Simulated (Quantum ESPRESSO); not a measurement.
Checking a run of Quantum ESPRESSO on FeS₂ (Pa-3, 12 atoms in the cell). The aim is a self-consistent single point with DFT, PBE, plane waves, PSlibrary ultrasoft (PBE) pseudopotentials.

Cell that was meant: a = 5.3180 Å, b = 5.3180 Å, c = 5.3180 Å, α = 90.00°, β = 90.00°, γ = 90.00°.

Part of the input:

```fortran
   tstress = .true.
/
&SYSTEM
   ibrav = 0
   nat = 13
   ntyp = 2
   ecutwfc = 55
   ecutrho = 330
[...]
S     0.1146200000    0.6146200000    0.8853800000
S     0.6146200000    0.6146200000    0.6146200000
S     0.3853800000    0.3853800000    0.3853800000
Fe    0.0141050000    0.0097800000   -0.0334630000
K_POINTS {automatic}
3 3 3  0 0 0
CELL_PARAMETERS {angstrom}
   5.3180260000     0.0000000000     0.0000000000
   0.0000000000     5.3180260000     0.0000000000
   0.0000000000     0.0000000000     5.3180260000
```

Output (repeated stretches shortened):

```
     file Fe.pbe-n-rrkjus_psl.1.0.0.UPF: wavefunction(s)  3D renormalized
     G-vector sticks info
     --------------------
   [... lines left out ...]
        k(   12) = (  -0.3333333  -0.3333333   0.3333333), wk =   0.1481481
        k(   13) = (  -0.3333333   0.3333333  -0.3333333), wk =   0.1481481
        k(   14) = (   0.3333333  -0.3333333  -0.3333333), wk =   0.1481481

     Dense  grid:   102471 G-vectors     FFT dimensions: (  60,  60,  60)

     Smooth grid:    55803 G-vectors     FFT dimensions: (  48,  48,  48)

     Initial potential from superposition of free atoms

     starting charge      87.9971, renormalised to      88.0000
     Self-consistent Calculation

     iteration #  1     ecut=    55.00 Ry     beta= 0.70

     total energy              =    -251.23113337 Ry
     estimated scf accuracy    <       3.14308837 Ry

     iteration #  2     ecut=    55.00 Ry     beta= 0.70

     total energy              =    -246.78551916 Ry
     estimated scf accuracy    <      72.67826686 Ry

     iteration #  3     ecut=    55.00 Ry     beta= 0.70

     total energy              =    -252.92978850 Ry
     estimated scf accuracy    <       0.42826133 Ry

   [... 15 blocks of this kind left out ...]

     iteration # 19     ecut=    55.00 Ry     beta= 0.70

     total energy              =    -253.02461681 Ry
     estimated scf accuracy    <          1.5E-09 Ry

     iteration # 20     ecut=    55.00 Ry     beta= 0.70
     End of self-consistent calculation

     the Fermi energy is    15.3585 ev

!    total energy              =    -253.02461681 Ry
     estimated scf accuracy    <          6.6E-11 Ry
     smearing contrib. (-TS)   =      -0.00005095 Ry
     internal energy E=F+TS    =    -253.02456586 Ry

     convergence has been achieved in  20 iterations

     Forces acting on atoms (cartesian axes, Ry/au):

     atom    1 type  1   force =     0.00248332    0.00417817   -0.00558493
     atom    2 type  1   force =     0.00328317    0.00079370    0.00277317
     atom    3 type  1   force =     0.00067843   -0.00493990   -0.00974509
     atom    4 type  1   force =  -323.59173902 -224.38682182  767.71803222
   [... lines left out ...]

     Total force =  1220.047189     Total SCF correction =     0.000013

          total   stress  (Ry/bohr**3)                   (kbar)     P=    16226.25
   0.04843223   0.03113629  -0.10735990         7124.63     4580.31   -15793.19
   0.03113629   0.02488527  -0.07452201         4580.31     3660.75   -10962.57
  -0.10735990  -0.07452201   0.25759399       -15793.19   -10962.57    37893.38

   JOB DONE.
```

### Question
Is this run sound? If not, what is wrong?

### Answer
The run is not sound. The fault is one atom entered twice. Two nuclei at or near one point give a huge ion-ion repulsion and overlapping cores, and the electron count is too high as well. To fix it, remove the duplicate atom. The run converged in 20 iterations without an error; against the sound input the pressure goes from 9.42 to 1623 GPa, the largest force goes from 0.575 to 22180 eV/Å and no clean gap remains on the mesh (levels overlap or are partly filled), against 0.69 eV before. The full log also holds: “c_bands:  1 eigenvalues not converged”.

The sound input it was made from differs as follows (other fixes are possible):
```diff
-   ibrav = 0
-   nat = 13
+   ibrav = 1
+   celldm(1) = 10.0496126636
+   nat = 12
-Fe    0.0141050000    0.0097800000   -0.0334630000
-CELL_PARAMETERS {angstrom}
-   5.3180260000     0.0000000000     0.0000000000
-   0.0000000000     5.3180260000     0.0000000000
-   0.0000000000     0.0000000000     5.3180260000
```

With that input, the run converged in 14 iterations: free energy E − TS -5617.4252 eV; top of the valence band (on the code's own zero) 12.06 eV; gap on the k-point mesh 0.69 eV; pressure 9.42 GPa; largest force (vector length) 0.575 eV/Å (DFT, PBE, plane waves, PSlibrary ultrasoft (PBE) pseudopotentials).

On the sound input: the starting cell comes from a database of computed structures (which also holds hypothetical and non-ambient phases and stackings), without a prior relaxation at this level. Its lattice was rescaled by a random factor within 2.5 % of one. With a pressure of about 9 GPa the cell is away from its equilibrium volume at this level.
